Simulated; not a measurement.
**Amorphous carbon (C₁₂₀)**

The cell was made by melting and quenching with the CHGNet potential and then relaxed with DFT. The hot cell started wider than the set density and was brought back towards it in steps. It is the lowest in DFT energy of 4 quenches. It is a model cell: composition and starting density were chosen by hand, and all elements were melted together. No dispersion term was used. It was annealed in between by ab initio MD, 161 steps of 1.0 fs from 2475 K.

These are PBE, scalar-relativistic without spin-orbit coupling (plane waves to 420 eV, PAW) values and carry that method's errors. Geometry, pressure, stress and energy are those of the PBE run. Its sampling: a 2×2×2 Γ-centred mesh; Fermi-Dirac width 0.01 eV; collinear spin, started from moments on atoms (at the end a net moment of 0.2 μB, with unpaired spins of both signs, a broken-symmetry state; no other order was tried). In the spin-polarised cell the level spacing at the Fermi energy can part levels of unlike spin. The levels at the Fermi energy are partly filled. A closed spacing in one fast-quenched cell at PBE doesn't show the material to be a metal.

```yaml
number_of_atoms_in_the_cell: 120
Density (held, not predicted): 1.97 g/cm^3
volume_per_atom: 10.10 Å^3
Pressure on a 2×2×2 Γ-centred mesh: 35.6 kbar
Largest force and stress component on that mesh (the relaxation ran on one k-point at (1/4, 1/4, 1/4)): 0.23 eV/Å and 3.6 GPa
Energy relative to graphite (lowest mix at this level among the phases computed, not always the ambient ones): 62.6 kJ/mol of atoms
Level spacing at the Fermi energy on a 2×2×2 Γ-centred mesh (PBE): within the smearing (under twice its width)
net_moment: 0.16 μB (unpaired spins of both signs, a broken-symmetry state)
```

Neighbours within C-C 1.76 Å count as bonded.

```
Item                                                   Result
----------------------  -------------------------------------
Mean coordination of C  3.02 (5 with 2, 108 with 3, 7 with 4)
Mean C-C bond           1.444 Å (spread 0.061 Å, 181 counted)
Bond angle at C                     mean 117.9°, spread 10.6°
```

Its density started from a set value of 1.98 g/cm³. The simulated quench (nominally 390 K/ps over its main leg) is rapid and tends to freeze in more defects than a deposited or slowly cooled glass has. A cell of this size samples the disorder only roughly. The volume was held where the preparation left it and the shape relaxed, at a PBE pressure of 3.6 GPa. Stress components on the final sampling reach 3.6 GPa. On a 2×2×2 Γ-centred mesh force components of up to 0.23 eV/Å stay, since the relaxation ran on one k-point at (1/4, 1/4, 1/4).
